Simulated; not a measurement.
Start of a relaxation of (PbSe)1/(PbTe)5 rock salt (001) superlattice on PbTe:

```yaml
crystal:
  lattice:
    - [4.64529, 0.00000, 0.00000]
    - [0.00000, 4.64529, 0.00000]
    - [0.00000, 0.00000, 19.40820]
  atoms:
    - { symbol: Pb, position: [0.00000, 0.00000, 0.00000] }
    - { symbol: Se, position: [0.50000, 0.50000, 0.00000] }
    - { symbol: Pb, position: [0.50000, 0.50000, 0.16155] }
    - { symbol: Te, position: [0.00000, 0.00000, 0.16155] }
    - { symbol: Pb, position: [0.00000, 0.00000, 0.33078] }
    - { symbol: Te, position: [0.50000, 0.50000, 0.33078] }
    - { symbol: Pb, position: [0.50000, 0.50000, 0.50000] }
    - { symbol: Te, position: [0.00000, 0.00000, 0.50000] }
    - { symbol: Pb, position: [0.00000, 0.00000, 0.66922] }
    - { symbol: Te, position: [0.50000, 0.50000, 0.66922] }
    - { symbol: Pb, position: [0.50000, 0.50000, 0.83845] }
    - { symbol: Te, position: [0.00000, 0.00000, 0.83845] }
```

Method: PBE (plane waves to 420 eV, PAW). Spin–orbit coupling is left out. Its k-point mesh 7×7×2, Fermi–Dirac width 0.01 eV.

Held fixed: cell quantities a, b, angles; free forces relaxed under 0.02 eV/Å.

Task: What does it relax into, and how much energy is released?

Result: The energy falls by 0.036 eV, and the end has space group P4/mmm, which the start had and the run cannot lower.

```yaml
crystal:
  lattice:
    - [4.64529, 0.00000, 0.00000]
    - [0.00000, 4.64529, 0.00000]
    - [0.00000, 0.00000, 19.50553]
  atoms:
    - { symbol: Pb, position: [0.00000, 0.00000, 0.00000] }
    - { symbol: Se, position: [0.50000, 0.50000, 0.00000] }
    - { symbol: Pb, position: [0.50000, 0.50000, 0.15968] }
    - { symbol: Te, position: [0.00000, 0.00000, 0.16543] }
    - { symbol: Pb, position: [0.00000, 0.00000, 0.33283] }
    - { symbol: Te, position: [0.50000, 0.50000, 0.33069] }
    - { symbol: Pb, position: [0.50000, 0.50000, 0.50000] }
    - { symbol: Te, position: [0.00000, 0.00000, 0.50000] }
    - { symbol: Pb, position: [0.00000, 0.00000, 0.66717] }
    - { symbol: Te, position: [0.50000, 0.50000, 0.66931] }
    - { symbol: Pb, position: [0.50000, 0.50000, 0.84032] }
    - { symbol: Te, position: [0.00000, 0.00000, 0.83457] }
```
